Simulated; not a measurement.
# A computed series for BaSnO3: pressure series

Start from BaSnO3 in the cubic perovskite structure (space group Pm-3m, No. 221; a = 4.131 Å).

Cell and atoms are relaxed at each pressure.

Computed with r2SCAN (PAW; 500 eV plane waves; without spin-orbit coupling).

```json
[
 {"P (GPa)": "-2.00", "V (Å³/atom)": "14.287"},
 {"P (GPa)": "-1.00", "V (Å³/atom)": "14.193"},
 {"P (GPa)": "1.79", "V (Å³/atom)": "13.948"},
 {"P (GPa)": "4.20", "V (Å³/atom)": "13.754"},
 {"P (GPa)": "9.01", "V (Å³/atom)": "13.408"},
 {"P (GPa)": "18.00", "V (Å³/atom)": "12.869"},
 {"P (GPa)": "30.02", "V (Å³/atom)": "12.295"},
 {"P (GPa)": "45.02", "V (Å³/atom)": "11.728"},
 {"P (GPa)": "60.00", "V (Å³/atom)": "11.270"}
]
```

Problem. Fit a third-order Birch–Murnaghan equation of state.

Solution. Least squares on P(V) = (3B₀/2)[(V₀/V)^(7/3) − (V₀/V)^(5/3)]·[1 + (3/4)(B₀′ − 4)((V₀/V)^(2/3) − 1)] gives V₀ = 14.10 Å³/atom, B₀ = 160 GPa and B₀′ = 4.6.

Between the base and pressure 18 GPa the gap moves from 1.56 eV to 2.83 eV, a mean slope of 70 meV/GPa.

Load acts through the strain it causes; cell and atoms are relaxed under it. Whether these cells are dynamically stable was not tested. No other phases were tried under pressure.
